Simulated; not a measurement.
What biaxial strain +0.42 %, plane normal [111], relaxed out of plane does to BeS

The reference is BeS in the zinc blende structure (space group F-43m, No. 216; a = 4.838 Å). Axes: x, y, z lie along the cube axes.

Modification: tensile biaxial strain of 0.42 % in the plane normal to [111], as in epitaxy on a mismatched substrate; the out-of-plane cell vector and the atoms relax.

Calculations: plane-wave PAW DFT at the PBEsol level (unnamed code 420 eV), no spin-orbit coupling. Settings: 12×12×12 k-points, 0.05 eV Fermi–Dirac smearing.

- Volume per atom = 14.25 Å³ (base 14.16 Å³)
- Space group = R3m (No. 160) (base F-43m (No. 216))
- Energy relative to the base (free energy F) = +0.4 meV/atom
- Pressure (mean of the normal stresses, compression positive) = -0.64 GPa (base -0.01 GPa)
- Band gap = 2.89 eV (base 2.91 eV)
- Gap character = indirect, Γ → F
- Smallest direct gap = 5.50 eV (base 5.54 eV)
- Electron mass = 0.80 mₑ along k, 0.28 mₑ across (at X) (base 0.80 mₑ along k, 0.28 mₑ across (at X))
- Hole mass = 0.20 mₑ out of plane, 1.3 mₑ in plane (at Γ)
- Valence-band top at Γ (three highest levels, from the VBM) = 0.00, -0.05, -0.05 eV (base 0.00, 0.00, 0.00 eV)
- Out-of-plane strain = -0.17 %
- Mean in-plane stress (compression positive) = -1.0 GPa

Cost of the whole job for the changed cell (relaxation, final SCF and bands): roughly 20 core-seconds.

Effective masses come from finite differences of ±0.01 Å⁻¹. Along k means along the line from Γ to the band edge. No phonon test of stability was made. k-point labels follow each cell's own Brillouin zone.
